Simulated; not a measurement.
Structures of equal composition on the (100) surface of silicon: 2 pairs of surface atoms bonded, Ge on one of 4 surface atoms, Cl on every dangling bond; 2 pairs of surface atoms bonded, Ge on one of 4 atoms of the third shell, Cl on every dangling bond; 2 pairs of surface atoms bonded, Ge on one of 4 atoms under the surface, Cl on every dangling bond. The slabs share one bottom face, and each structure is named by its start. These are constructed structures in small cells; real faces may alloy, dewet or reconstruct in larger ones, and not all known structures of the face are among them. Slabs of about 16 Å, Fermi-Dirac smearing of 0.025 eV. Bottom of the slabs: built like the top, H on every dangling bond, free. Relaxed from the named starts with such symmetry as they have, on meshes of like density; energies extrapolated to zero smearing; spin only where a row says so; no spin-orbit coupling, no U. Brackets mark spin-polarised runs, whose order is one that fits the cell. Where a second, spin-polarised start was run, the lower counts.

These are PBE (plane waves to 420 eV, PAW) values and carry that method's errors.

**Question.** Put the candidates in order of energy per 1x1 cell, lowest first, for PBE.

**Answer.** 2 pairs of surface atoms bonded, Ge on one of 4 atoms under the surface, Cl on every dangling bond (0.000 eV, gap 0.94 eV on the mesh), 2 pairs of surface atoms bonded, Ge on one of 4 atoms of the third shell, Cl on every dangling bond (0.017 eV, gap 0.94 eV on the mesh), 2 pairs of surface atoms bonded, Ge on one of 4 surface atoms, Cl on every dangling bond (0.076 eV, gap 0.93 eV on the mesh)
